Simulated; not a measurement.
Functionals compared on Cl on the 1x1 (01-12) surface of corundum (cut with top plane 2 O), one in a 1x1 cell, started at the site 'hollow Al', in the program (plane waves, PAW). The structure was relaxed with PBE; the other rows are single points on it, each with its references at the same level. Cutoff 420 eV (500 eV for r2SCAN). The points keep PBE's geometry, so the relaxation of a polaron and the settling of charge on one site are left out.

Host crystal: corundum, with a band gap (PBE, scalar-relativistic without spin-orbit coupling).

Model: 31-atom slab, 9.1 Å thick at the start under the adsorbate (thin: gaps and levels are the slab's own), 4x4x1 mesh, Fermi-Dirac 0.01 eV, dipole correction, 14 atoms held, the rest relaxed; no symmetry held; spin-polarised, ending with about 1.0 μB a cell; orders that need a larger cell were not tried, no spin-orbit, no U, no dispersion correction. At the end it is bonded to Al. In PBE it is, or lies within 0.03 eV of, the lowest of the starts that converged. These notes are the PBE run's. RPBE: The program's check for a lower electronic state was not made. r2SCAN: The program's check for a lower electronic state was not made. Adsorption energies are against ½ Cl2(g). A negative adsorption energy means that the adsorbate is more stable on the surface than in its reference.

```tsv
functional	adsorption energy (eV)	gap of the slab on its k-mesh (eV)	highest filled level below the top vacuum level (eV)	magnetic moment of the cell (μB)	rough cost of the single point
PBE	0.06	0.17	7.46	1.00	–
RPBE	0.16	0.18	7.39	1.00	around 3 core-minutes (rough)
r2SCAN	(withheld)	(withheld)	(withheld)	1.00	about 6 core-minutes (a rough figure)
```

**Question.** What belongs in the gaps?

**Answer.** 
- r2SCAN, adsorption energy (eV): -0.07
- r2SCAN, gap of the slab on its k-mesh (eV): 0.35
- r2SCAN, highest filled level below the top vacuum level (eV): 7.70

The program is an electronic-structure code.
